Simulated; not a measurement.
Input and output of a self-consistent single point for CdSiP₂ (I-42d, 8 atoms in the cell) (unnamed code).

Method: PBE with spin-orbit coupling (plane waves, PAW; the unnamed code).

```yaml
crystal:
  lattice:
    - [-2.75250, 2.75250, 5.42432]
    - [2.75250, -2.75250, 5.42432]
    - [2.75250, 2.75250, -5.42432]
  atoms:
    - { symbol: Cd, position: [0.75000, 0.25000, 0.50000] }
    - { symbol: Cd, position: [0.00000, 0.00000, 0.00000] }
    - { symbol: Si, position: [0.25000, 0.75000, 0.50000] }
    - { symbol: Si, position: [0.50000, 0.50000, 0.00000] }
    - { symbol: P, position: [0.13240, 0.12500, 0.50740] }
    - { symbol: P, position: [0.61760, 0.62500, 0.49260] }
    - { symbol: P, position: [0.37500, 0.86760, 0.99260] }
    - { symbol: P, position: [0.87500, 0.38240, 0.00740] }
```

Reference input (self-consistent single point, DFT, PBE, plane waves, default PAW files): kpoints.mp_grid.grid = 5 5 5; hamiltonian.xc = pbe; hamiltonian.pseudopotentials = {kind: paw} (the program's default PAW files); scf.occupations.method = gaussian; scf.occupations.width = 0.136 eV. This run's input differs from it in these lines:

Unnamed-code input:
```diff
@@ -21,2 +21,5 @@
     kind: paw
+magnetization:
+  noncollinear: true
+  spin_orbit: true
 scf:
```

Log, with long lists cut:

```
SCF iter   1: F=—  HF=-20809.864438 eV  |F-HF|=—  |Δ(HF+E_count)|=         —  Δρ=3.87e-2  dr2=2.57e0  dr2_m=0.00e0 (ungated)  ethr=3.10e-3  |M|=0.00e0 ∫|m|=0.00e0 μB  |m|>n=0.0e0 m-floor=0.0e0 τ_xc=0.0e0  β_m=0.30  ⟨swp⟩=9.7  Hψ=8534  notcnv=0
all-band conjugate gradients solve this SCF's bands
preconditioner: auto → Resta (q_TF=auto, 2.355 Å⁻¹)
   [... lines left out ...]
SCF iter   7: F=—  HF=-20809.282426 eV  |F-HF|=—  |Δ(HF+E_count)|=   5.93e-5  Δρ=3.30e-5  dr2=1.37e-6  dr2_m=0.00e0 (ungated)  ethr=4.44e-8  |M|=0.00e0 ∫|m|=0.00e0 μB  |m|>n=0.0e0 m-floor=0.0e0 τ_xc=0.0e0  β_m=0.92  ⟨swp⟩=2.2  Hψ=2354  notcnv=0  defer=174
SCF iter   8: F=-20809.282428 eV  HF=-20809.282428 eV  |F-HF|=7.29e-8  |Δ(HF+E_count)|=   1.97e-6  Δρ=4.28e-6  dr2=2.88e-8  dr2_m=0.00e0 (ungated)  ethr=1.47e-10  |M|=0.00e0 ∫|m|=0.00e0 μB  |m|>n=0.0e0 m-floor=0.0e0 τ_xc=0.0e0  ⟨swp⟩=12.4  Hψ=8934  notcnv=0
SCF 1 converged in 8 iterations: F = -20809.282428 eV  dr2 = 2.88e-8
Magnetization: |M| = 0.0000 μB,  M = (+0.0000, +0.0000, +0.0000) μB
Absolute magnetization: 0.0000 μB (∫|m|)
  site 0: m = (+0.0000, +0.0000, +0.0000) μB, |m| = 0.0000 μB  (R = 0.99 Å)
  site 1: m = (+0.0000, +0.0000, +0.0000) μB, |m| = 0.0000 μB  (R = 0.99 Å)
  site 2: m = (+0.0000, +0.0000, +0.0000) μB, |m| = 0.0000 μB  (R = 0.97 Å)
  site 3: m = (+0.0000, +0.0000, +0.0000) μB, |m| = 0.0000 μB  (R = 0.97 Å)
  site 4: m = (+0.0000, +0.0000, +0.0000) μB, |m| = 0.0000 μB  (R = 0.97 Å)
  site 5: m = (+0.0000, +0.0000, +0.0000) μB, |m| = 0.0000 μB  (R = 0.97 Å)
  site 6: m = (+0.0000, +0.0000, +0.0000) μB, |m| = 0.0000 μB  (R = 0.97 Å)
  site 7: m = (+0.0000, +0.0000, +0.0000) μB, |m| = 0.0000 μB  (R = 0.97 Å)
Free energy (F): -20809.282428 eV
   [... lines left out ...]
Fermi energy:    8.886408 eV
   [... lines left out ...]
  atom   8  P      2.48458410    -0.00000000     0.00000000
--- Stress (GPa, compression-positive) ---
        5.661663      -0.000000       0.000000
       -0.000000       5.661663       0.000000
        0.000000      -0.000000       4.630525
  P = ⅓ Tr σ = 5.3180 GPa (53.180 kbar)
  The stress holds the Pulay correction. Without it, at fixed plane waves, as pw.x and ABINIT print it: P = 5.2825 GPa
```

The run converged in 8 iterations. Against the reference run the pressure moves little (5.37 to 5.32 GPa), the largest force goes from 2.496 to 2.485 eV/Å and the gap on the mesh hardly changes (1.210 to 1.201 eV).

The starting cell was generated: these elements placed on a structure prototype, without a prior relaxation; it need not be a known phase or ordering of this composition. Its lattice was rescaled by a random factor within 2.5 % of one. With a pressure of about 5 GPa the cell is away from its equilibrium volume at this level. Forces in this geometry exceed 1 eV/Å. The unnamed code's pressure includes its estimate of the finite-basis (Pulay) stress.

Cost on one core of a shared machine: roughly 60 s.
